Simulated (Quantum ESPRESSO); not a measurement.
## Convergence test for La₂ZnAs₄ (I-4m2, 7 atoms in the cell)

```
CELL_PARAMETERS angstrom
     -2.05635     2.05635    10.64544
      2.05635    -2.05635    10.64544
      2.05635     2.05635   -10.64544
ATOMIC_POSITIONS crystal
  La 0.87921 0.87921 0.00000
  La 0.12079 0.12079 0.00000
  Zn 0.25000 0.75000 0.50000
  As 0.49950 0.99950 0.50000
  As 0.00050 0.50050 0.50000
  As 0.67603 0.67603 0.00000
  As 0.32397 0.32397 0.00000
```

Computed with PBEsol, GBRV 1.5 ultrasoft (PBESOL) pseudopotentials (plane waves; Quantum ESPRESSO).

The starting cell comes from a database of computed structures (which also holds hypothetical and non-ambient phases and stackings), without a prior relaxation at this level. Its lattice was rescaled by a random factor within 2.5 % of one. In the base run, with a pressure of about -7 GPa the cell is away from its equilibrium volume at this level.

Held fixed: ecutwfc = 50 Ry; ecutrho = 250 Ry; occupations = smearing; smearing = gaussian; degauss = 0.0073499 Ry; potentials = {La: la_pbesol_v1.uspp.F.UPF, Zn: zn_pbesol_v1.uspp.F.UPF, As: as_pbesol_v1.uspp.F.UPF}; conv_thr = 1e-10 Ry.

ΔF is the free energy per atom less that of the last row (automatic 5 5 5 0 0 0).

```
K_POINTS               ΔF (meV/atom)  pressure (GPa)  largest force (eV/Å)  k-points  iterations
---------------------  -------------  --------------  --------------------  --------  ----------
automatic 1 1 1 0 0 0         1230.9            1.57                 0.788         1          18
automatic 2 2 2 0 0 0          210.8           -6.50                 0.846         4          18
automatic 3 3 3 0 0 0           -4.2           -6.59                 0.184         6          16
automatic 4 4 4 0 0 0           -8.6           -6.96                 0.272        13          15
automatic 5 5 5 0 0 0           0.00           -6.60                 0.219        18          13
```

Energy within 10 meV/atom of the last row: from K_POINTS = automatic 3 3 3 0 0 0 on; the one before it is off by 210 meV/atom.

Largest force within 0.005 eV/Å of the last row: only the last setting itself: the one before it still differs by 0.054 eV/Å, so the series does not show convergence to this tolerance.
